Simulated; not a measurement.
Consider a periodic stack without vacuum, rock-salt TaN (0 0 1) on rock-salt PbS (0 0 1) (film strained to the substrate, started from cuts of the bulks and a machine-learned relaxation; slabs Pb6S6 and N12Ta12, both stoichiometric): substrate slab Pb6S6, film N12Ta12, surface cells [[1, 0], [1, 1]] and [[0, -1], [2, 1]], film strained by -3.8 and -3.8 %, outermost planes PbS/PbS and NTa/NTa as cut. Its start:

```yaml
crystal:
  lattice:
    - [4.24864, 0.00000, -0.01943]
    - [0.00000, 4.24864, -0.00860]
    - [-1.55779, 0.29126, 33.32824]
  atoms:
    - { symbol: Pb, position: [0.04816, 0.98713, 0.14703] }
    - { symbol: Pb, position: [0.52107, 0.49142, 0.05992] }
    - { symbol: Pb, position: [0.11133, 0.97485, 0.32307] }
    - { symbol: Pb, position: [0.57895, 0.48038, 0.23620] }
    - { symbol: Pb, position: [0.25531, 0.99264, 0.49959] }
    - { symbol: Pb, position: [0.65883, 0.47637, 0.41219] }
    - { symbol: S, position: [0.54489, 0.48727, 0.14105] }
    - { symbol: S, position: [0.01016, 0.99126, 0.03743] }
    - { symbol: S, position: [0.61257, 0.47456, 0.32657] }
    - { symbol: S, position: [0.07760, 0.98056, 0.23288] }
    - { symbol: S, position: [0.77962, 0.50583, 0.52219] }
    - { symbol: S, position: [0.15605, 0.97344, 0.41860] }
    - { symbol: N, position: [0.85894, 0.50704, 0.66676] }
    - { symbol: N, position: [0.35814, 0.00595, 0.66688] }
    - { symbol: N, position: [0.33220, 0.50835, 0.60869] }
    - { symbol: N, position: [0.83301, 0.00873, 0.60875] }
    - { symbol: N, position: [0.95422, 0.53844, 0.80828] }
    - { symbol: N, position: [0.45369, 0.03939, 0.80825] }
    - { symbol: N, position: [0.43088, 0.54116, 0.75147] }
    - { symbol: N, position: [0.93097, 0.04098, 0.75151] }
    - { symbol: N, position: [0.97232, 0.49409, 0.95091] }
    - { symbol: N, position: [0.47251, 0.99352, 0.95092] }
    - { symbol: N, position: [0.45063, 0.49665, 0.89276] }
    - { symbol: N, position: [0.95213, 0.99713, 0.89281] }
    - { symbol: Ta, position: [0.36189, 0.50362, 0.67788] }
    - { symbol: Ta, position: [0.86083, 0.00493, 0.67797] }
    - { symbol: Ta, position: [0.82791, 0.50901, 0.59768] }
    - { symbol: Ta, position: [0.33031, 0.00831, 0.60304] }
    - { symbol: Ta, position: [0.46214, 0.54136, 0.82044] }
    - { symbol: Ta, position: [0.96152, 0.04059, 0.82058] }
    - { symbol: Ta, position: [0.92853, 0.54378, 0.73913] }
    - { symbol: Ta, position: [0.42856, 0.04377, 0.73928] }
    - { symbol: Ta, position: [0.47450, 0.49317, 0.95662] }
    - { symbol: Ta, position: [0.97710, 0.99351, 0.96195] }
    - { symbol: Ta, position: [0.94440, 0.49601, 0.88172] }
    - { symbol: Ta, position: [0.44569, 0.99539, 0.88169] }
```

The start was prepared with a machine-learned potential, and the result is one local minimum, with the in-plane cell held and forces under 0.04 eV/Å; the film can end far from its bulk form.

All values below come from PBE (plane waves to 420 eV, PAW). Spin–orbit coupling is left out; the runs are not spin-polarised. Its k-point mesh 7×7×1, Fermi–Dirac width 0.05 eV.

Task: Predict the relaxed interface.

Result: The interface area is 18.1 Å², the period comes out as 33.65 Å and the heights between the nearest atoms of the two slabs at the two interfaces is 2.37 and 2.37 Å. The Pb–Ta contacts across the interfaces within 1.22 times the sum of covalent radii is 6, mean 3.52 Å and the S–Ta contacts across the interfaces within 1.22 times the sum of covalent radii is 2, mean 2.42 Å.
